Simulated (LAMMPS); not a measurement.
Symmetric tilt boundaries about [001] in Ni (fcc) at 0 K, each the lowest of many starting structures.

Method: classical force field (static), pair style adp, file Ni.adp (LAMMPS).

| rotation (°) | energy | Σ | excess volume | plane |
|---|---|---|---|---|
| 22.6 | 1.33 J/m² | 13 | 0.16 Å | (510) |
| 28.1 | 1.39 J/m² | 17 | 0.22 Å | (410) |
| 36.9 | 1.40 J/m² | 5 | 0.30 Å | (310) |
| 53.1 | 1.41 J/m² | 5 | 0.46 Å | (210) |
| 67.4 | 1.20 J/m² | 13 | 0.29 Å | (320) |
| 73.7 | 1.04 J/m² | 25 | 0.22 Å | (430) |
